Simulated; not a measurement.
N on the 1x1 (111) surface of fcc Ag, one in a 2x2 cell: adsorption energies (eV for each) against ½ N2(g) (plane waves, PAW). Structures relaxed with PBE; the other functionals are single points on them, with slab and gas at the same level. No dispersion, zero-point or thermal terms. Rows are starts at which the adsorbate stayed; left out, since it moved away, changed or didn't bind there, or the run didn't converge: bridge Ag-Ag (span 2.9 Å).

Slab: 17 atoms, 7.1 Å thick at the start under the adsorbate (thin: gaps and levels are the slab's own); k 6x6x1, smearing 0.1 eV, dipole-corrected; 8 atoms held, the rest relaxed; each run with such symmetry as its start has; spin-polarised, no spin-orbit, no U, no dispersion correction.

```
site                                     PBE  RPBE  r2SCAN
--------------------------------------  ----  ----  ------
top Ag                                  4.44  4.45       …
hollow Ag-Ag-Ag over Ag at depth 2.4 Å  3.17  3.41       …
hollow Ag-Ag-Ag over Ag at depth 4.7 Å  3.03  3.30       …
```

Q: What belongs in the gaps?

A: 
- top Ag, r2SCAN: 4.16
- hollow Ag-Ag-Ag over Ag at depth 2.4 Å, r2SCAN: 3.16
- hollow Ag-Ag-Ag over Ag at depth 4.7 Å, r2SCAN: 3.01

RPBE moves the energies by 0.17 eV on average against PBE and puts 'hollow Ag-Ag-Ag over Ag at depth 4.7 Å' lowest, as PBE does. r2SCAN moves the energies by -0.10 eV on average against PBE and puts 'hollow Ag-Ag-Ag over Ag at depth 4.7 Å' lowest, as PBE does.

The program is a quantum-chemistry and plane-wave code.
